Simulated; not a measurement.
# Response to strain in Ru

The parent structure is Ru in the hcp (Mg type) structure (space group P6_3/mmc, No. 194; a = 2.7043 Å, c = 4.2629 Å; relaxed with 0.1 eV smearing). Axes: x lies along a and z along c of the hexagonal cell.

Strains are applied to the cell and any free atomic positions relax.

Method: r2SCAN (PAW; 500 eV plane waves; scalar-relativistic without spin-orbit coupling).

Candidates:
(a) uniaxial strain ε_xx = −2.00 %
(b) uniaxial strain ε_xx = −1.00 %
(c) uniaxial strain ε_xx = −0.50 %

Notes on the quantities. energy relative to the base: free energy F.

Task: Order them by energy relative to the base, highest first.

Result: (a) uniaxial strain ε_xx = −2.00 % (+11 meV/atom), (b) uniaxial strain ε_xx = −1.00 % (+2.6 meV/atom), (c) uniaxial strain ε_xx = −0.50 % (+0.6 meV/atom)

No phonon test of stability was made. The final runs are not spin-polarised.
